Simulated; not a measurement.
# PtS2 under a change: Pt → H

The parent structure is PtS2 in the CdI2 type structure (space group P-3m1, No. 164; a = 3.5523 Å, c = 5.1272 Å; layered, stacked along the Cartesian z axis).

Now apply this change: every Pt is replaced by H, then cell and atoms are relaxed.

Level of theory: r2SCAN+rVV10 (PAW; 500 eV plane waves; spin-orbit coupling left out). k-mesh 16×16×12 (Γ-centred); smearing 0.05 eV (Fermi–Dirac), for the changed cell.

The volume per atom decreases by 6.79 Å³, from 18.68 Å³ to 11.89 Å³ and the density falls by 4.65 g/cm³ to 3.03 g/cm³. The lattice parameter a drops by 0.2758 Å to 3.277 Å and the c/a ratio drops by 0.2726, from 1.443 to 1.171. The space group stays P-3m1 (No. 164) and the shortest interatomic distance falls by 0.184 Å, from 2.389 Å to 2.205 Å. The band gap becomes zero (base: 0.80 eV).

Spin-orbit coupling, missing from the scalar runs, can matter with Pt. Stability against distortions was not tested. As relaxed here, HS2 is a hypothetical phase, not in the database extracts checked. The final runs are not spin-polarised. An odd electron count without spin: HS2. HS2 changed shape or symmetry markedly on relaxing and may have left the parent's structure type.
